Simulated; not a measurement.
# NiSb (model structure, from the CsCl type, Pm-3m, No. 221)

Method: r²SCAN+rVV10 (plane waves, PAW).

Settings: plane-wave cutoff 560 eV, 18×18×18 k mesh, Fermi–Dirac smearing 0.05 eV, spin-polarised with parallel moments, scalar-relativistic PAW data made under PBE.

Cell (relaxed at this level):

```
CELL_PARAMETERS angstrom
      3.22004     0.00000     0.00000
      0.00000     3.22004     0.00000
      0.00000     0.00000     3.22004
ATOMIC_POSITIONS crystal
  Ni 0.00000 0.00000 0.00000
  Sb 0.50000 0.50000 0.50000
```
Starting moments (μB, in the order of the record's atoms Ni Sb): 2.0 0.0.

| Quantity | Value |
|---|---|
| band gap | zero (no gap) |
| magnetic moment (largest site, within a sphere) | 0.00 μB |

Note: the starting moments vanished in the run, and other orders were not tried; the cell keeps the symmetry of its start, so it can be a saddle point.

Moments are spin moments.

Spin–orbit coupling is not included.

Computed values are for the static lattice.

A model structure was made by putting elements into a prototype or built by hand; it is no filed structure, need not be a known phase, and can be a saddle point held by its symmetry.
